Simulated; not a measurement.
Consider the following.

```xyz
2
Lattice="-0.0685 3.1447 3.1447 3.1447 -0.0685 3.1447 3.1447 3.1447 -0.0685" Properties=species:S:1:pos:R:3 pbc="T T T"
Sn     0.0000     0.0000     0.0000
Te     3.1105     3.1105     3.1105
```

Level of theory: r2SCAN with spin-orbit coupling, rigid bands (plane waves, PAW). Condition of this run: uniaxial stress along [111] of 1 GPa (compression positive) (the target of the relaxation). How the cell was made: cell and atoms relaxed with r2SCAN, then loaded as said.

Is this a good metal at this level?

No. No gap is resolved, and few carriers conduct, as in a semimetal or a zero-gap semiconductor. N(E_F) = 0.0183 states/eV a cell at 300 K and the Drude plasma energy along the best axis is 0.42 eV, several times under that of a simple or noble metal.
